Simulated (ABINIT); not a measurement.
# σxx against uniaxial strain in zinc-blende BAs (space group 216): C11 (ABINIT, PBEsol)

```xyz
2
Lattice="0.0000 2.3845 2.3845 2.3487 0.0000 2.3845 2.3487 2.3845 0.0000" Properties=species:S:1:pos:R:3 pbc="T T T"
B      0.0000     0.0000     0.0000
As     3.5230     3.5767     3.5767
```

Computed with PBEsol, norm-conserving pseudopotentials (PseudoDojo nc-sr-04 PBEsol standard) (plane waves; ABINIT). Settings: pseudos = [B.upf, As.upf]; ecut = 55 Ha; occopt = 3; tsmear = 0.01 eV; ngkpt = 14 14 14; nshiftk = 1; shiftk = 0 0 0; potentials = PseudoDojo nc-sr-04 PBEsol standard; nband = 14; kptopt = 1; nstep = 50; tolvrs = 1e-12. The cell above is the first row's. The rows stretch one cube axis (x) by the strain ε and hold the other two. Stress is positive in tension. In all rows fractional positions and the k mesh are held.

```csv
ε (%),σxx (GPa)
-1.5,?
-1.0,-2.79
-0.5,-1.38
0.0,0.02
0.5,1.40
1.0,2.76
1.5,4.11
2.0,5.44
```

Question: Using a parabola, estimate the missing σxx at ε = -1.5 from the other rows, showing the fit.

Answer: Least squares gives σxx = 0.019 + 2.7764·ε - 0.0329·ε². Residuals (row less fit): 0.000, -0.003, 0.001, 0.001, -0.003, 0.000, 0.000; standard error 0.002 (degrees of freedom: 4). The slope at ε = 0, 2.7764 GPa per cent, gives C11 ≈ 100 × 2.7764 = 278 GPa, for the static lattice. At the withheld row, σxx = 0.019 + 2.7764 × (-1.5) - 0.0329 × (-1.5)² = -4.220 GPa. The calculation gives -4.22 GPa, which the fit meets to the printed digits. The row lies outside the fitted rows, so this is an extrapolation.

Carrying the step between the two nearest rows on in a straight line would have given -4.20, off by 0.02; series whose last step already gives the withheld value aren't shown. The reference cell has the volume at which an earlier scan in this program and functional put its minimum by a fit. The runs keep the symmetry of the cell, so they don't test it for distortions. The unstrained cell stands at a pressure of -0.02 GPa, and the constants belong to that pressure. By symmetry this strain leaves no force on the atoms; the largest in the rows is 0.000 eV/Å. Cutoffs and mesh are single choices, not tested for convergence of this quantity. Series with a scatter that would blur these digits, or in which a gap closes, are not shown. Strain series were run only where this level's volume lies within 10 % of a first guess from the measured size.
